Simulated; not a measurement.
Take GaSb in the zinc blende structure (space group F-43m, No. 216; a = 6.214 Å) as the base.

Calculations: PBE/PAW, spin-orbit coupling left out, earlier PAW set.

Base values:

The pressure is 0.0 GPa.

It is then changed as follows: an isotropic linear strain of −1.57 %, atoms relaxed at fixed cell.

### Question
How does this affect the valley order?

### Answer
In the base the valence and conduction bands touch at Γ, so there is no gap. The compression opens a small one at Γ, and the valley order (the lowest conduction-band minima on the path, energy above the VBM, named in the base's zone) becomes Γ 0.04 eV; L along ⟨111⟩ 0.41 eV; a point along ⟨100⟩, about 0.9 Å⁻¹ from Γ 0.88 eV.

### Question
Estimate the effect on the pressure.

### Answer
The pressure goes from zero to 2.4 GPa.

### Question
Predict the new energy relative to the base.

### Answer
The energy grows by 9.9 meV/atom.

With Sb present, leaving out spin-orbit coupling can change the band edges. No phonon test of stability was made. All final runs are without spin polarisation. The 0.04 eV at Γ is no larger than the width of the smearing (0.05 eV).
